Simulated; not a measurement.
A structure of TiSe2 on PtS2 (PtS2 octahedral (1T); TiSe2 octahedral (1T); with S of the lower layer towards Se of the upper; layers strained to one cell) off equilibrium:

```yaml
crystal:
  lattice:
    - [3.54132, 0.00000, 0.00000]
    - [-1.77066, 3.06688, 0.00000]
    - [0.00000, 0.00000, 26.66000]
  atoms:
    - { symbol: S, position: [0.66667, 0.33333, 0.33758] }
    - { symbol: Pt, position: [0.00000, 0.00000, 0.38372] }
    - { symbol: S, position: [0.33333, 0.66667, 0.42986] }
    - { symbol: Se, position: [0.33333, 0.66667, 0.54614] }
    - { symbol: Ti, position: [0.66667, 0.33333, 0.60428] }
    - { symbol: Se, position: [0.00000, 0.00000, 0.66242] }
```

Method: PBE (plane waves to 420 eV, PAW). No dispersion term is included, so the van der Waals attraction between the layers is missing. Scalar-relativistic, without spin–orbit coupling; the runs are not spin-polarised. Its k-point mesh 15×15×1, Fermi–Dirac width 0.05 eV. A dipole correction is on.

**Question.** What forces act on the atoms (eV/Å, in the order given)?

**Answer.** 
| atom | Fx | Fy | Fz |
|---|---|---|---|
| S1 | 0.000 | 0.000 | -0.245 |
| Pt2 | 0.000 | 0.000 | -0.074 |
| S3 | 0.000 | 0.000 | -0.171 |
| Se4 | 0.000 | 0.000 | 0.528 |
| Ti5 | 0.000 | 0.000 | -0.096 |
| Se6 | 0.000 | 0.000 | 0.059 |
